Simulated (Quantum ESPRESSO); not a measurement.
Quantum ESPRESSO run on KCl (I4mm, 2 atoms in the cell): self-consistent single point.

Method of the run: PBE, PSlibrary PAW (PBE, semicore) pseudopotentials (plane waves; Quantum ESPRESSO 7.5).

```
CELL_PARAMETERS angstrom
      2.21718    -2.21718     3.13557
      2.21718     2.21718     3.13557
     -2.21718    -2.21718     3.13557
ATOMIC_POSITIONS crystal
  K  0.01595 0.99203 0.99203
  Cl 0.00000 0.50000 0.50000
```

Reference input (self-consistent single point, DFT, PBE, plane waves, PSlibrary PAW (PBE) pseudopotentials): ecutwfc = 50 Ry; ecutrho = 350 Ry; occupations = smearing; smearing = fd; degauss = 0.00147 Ry; potentials = {K: K.pbe-spn-kjpaw_psl.1.0.0.UPF, Cl: Cl.pbe-nl-kjpaw_psl.1.0.0.UPF}; K_POINTS = automatic 3 3 3 0 0 0; conv_thr = 1e-08 Ry; mixing_beta = 0.4. This run's input differs from it in these lines:

```diff
@@ -14,4 +14,4 @@
     ntyp = 2
-    ecutwfc = 50
-    ecutrho = 350
+    ecutwfc = 75
+    ecutrho = 525
     occupations = 'smearing'
```

The potential files are the same in both runs.

The program printed (abridged):

```
     Self-consistent Calculation

     iteration #  1     ecut=    75.00 Ry     beta= 0.40

     Threshold (ethr) on eigenvalues was too large:
     Diagonalizing with lowered threshold

     total energy              =    -192.61951643 Ry
     estimated scf accuracy    <       0.07130762 Ry

     iteration #  2     ecut=    75.00 Ry     beta= 0.40

     total energy              =    -192.63053623 Ry
     estimated scf accuracy    <       0.00510821 Ry

     iteration #  3     ecut=    75.00 Ry     beta= 0.40

     total energy              =    -192.63160047 Ry
     estimated scf accuracy    <       0.00126161 Ry

   [... 3 blocks of this kind left out ...]

     iteration #  7     ecut=    75.00 Ry     beta= 0.40

     total energy              =    -192.63178024 Ry
     estimated scf accuracy    <       0.00000002 Ry

     iteration #  8     ecut=    75.00 Ry     beta= 0.40
     End of self-consistent calculation

     the Fermi energy is     2.2739 ev

!    total energy              =    -192.63178025 Ry
     estimated scf accuracy    <          2.7E-09 Ry
     smearing contrib. (-TS)   =       0.00000000 Ry
     internal energy E=F+TS    =    -192.63178025 Ry

     convergence has been achieved in   8 iterations

     Forces acting on atoms (cartesian axes, Ry/au):

     atom    1 type  1   force =    -0.00191336    0.00191336    0.00000000
     atom    2 type  2   force =     0.00191336   -0.00191336    0.00000000

     Total force =     0.003827     Total SCF correction =     0.000039

          total   stress  (Ry/bohr**3)                   (kbar)     P=        9.75
   0.00006707  -0.00000233   0.00000000            9.87       -0.34        0.00
  -0.00000233   0.00006707  -0.00000000           -0.34        9.87       -0.00
  -0.00000000   0.00000000   0.00006474           -0.00        0.00        9.52

   JOB DONE.
```

The run converged in 8 iterations. Against the reference run the pressure goes from 0.87 to 0.98 GPa, the largest force stays at 0.070 eV/Å and the gap on the mesh moves little (5.224 to 5.223 eV).

The starting cell has typed, rounded lattice constants, without a prior relaxation at this level. Its lattice was rescaled by up to half a per cent. One atom was moved a little off its site on purpose.
